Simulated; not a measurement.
Ge on the Ca site (Ge_Ca) in rock-salt CaO: one set of geometries, relaxed with PBE, evaluated (PAW, plane waves to 420 eV, 500 eV under r2SCAN) with PBE, r2SCAN.

Set-up: 64-site cell; 2×2×2 shifted k-points; start: the Ca site; charged states image-corrected; finite-size errors of tenths of an eV; flagged in the runs: a strain field that reaches the edge of the cell.

```
quantity                                                  PBE  r2SCAN
-------------------------------------------------------  ----  ------
host gap (eV)                                            3.66    4.20
ε(+2/+1) above the VBM (eV), not thermodynamic           1.63    1.94
ε(+1/0) above the VBM (eV), not thermodynamic            1.19    1.64
largest moment on one atom at charge +1 (μB)             0.14    0.15
neutral formation energy against fcc Ca, germanium (eV)  4.34    5.05
```

PBE narrows the gap by 0.54 eV against r2SCAN, the highest level run, and puts the levels shown 0.38 eV lower above the valence-band maximum on average (from the rounded values).

The program is an electronic-structure code.
